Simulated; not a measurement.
Base system: CaFe₂As₂ (space group I4/mmm, No. 139; a = 3.930 Å, c = 10.191 Å; non-magnetic; a cell from a computed database, its experimental status unchecked).

Computed with PBEsol (PAW; 420 eV plane waves; no spin-orbit coupling).

Base values:

* **Volume per atom**: 15.74 Å³
* **c/a ratio**: 2.593

One thing is altered: cell and atoms relaxed at a pressure of 7.5 GPa.

Q: Estimate the effect on the volume per atom.

A: The volume per atom shrinks by 0.95 Å³ (15.74 Å³ → 14.79 Å³).

Q: What does the calculation give for the c/a ratio after the change?

A: The c/a ratio drops by 0.045 (2.593 → 2.548).

Load acts through the strain it causes; cell and atoms are relaxed under it. Whether these cells are dynamically stable was not tested. Competing high-pressure phases were not computed. Starting moments died away, wholly or in part, for the base; another magnetic solution may exist. The base started in Fmmm and relaxed to I4/mmm at this level. All final runs are without spin polarisation.
